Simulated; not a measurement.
# SnO2: response to strain

Take SnO2 in the rutile structure (space group P4_2/mnm, No. 136; a = 4.769 Å, c = 3.212 Å) as the base.

Strains are applied to the cell and any free atomic positions relax.

Calculations: PBEsol, no SOC.

Notes on the quantities. energy relative to the base: free energy F.

```csv
isotropic strain (%),energy relative to the base (meV/atom)
0,0.0
0.6,2.3
1.2,9.1
1.8,?
2.4,35.0
3,53.3
```

Problem. Fit ΔE = Aε² + Bε³ (ε in %) to the rows shown and predict the withheld row.

Solution. Least squares on the printed values gives A = 6.64 and B = -0.24 meV/atom (largest residual 0.1 meV/atom); this predicts 20.1 meV/atom, and the run gives 20.1 meV/atom, in agreement.

No phonon test of stability was made. All final runs are without spin polarisation.
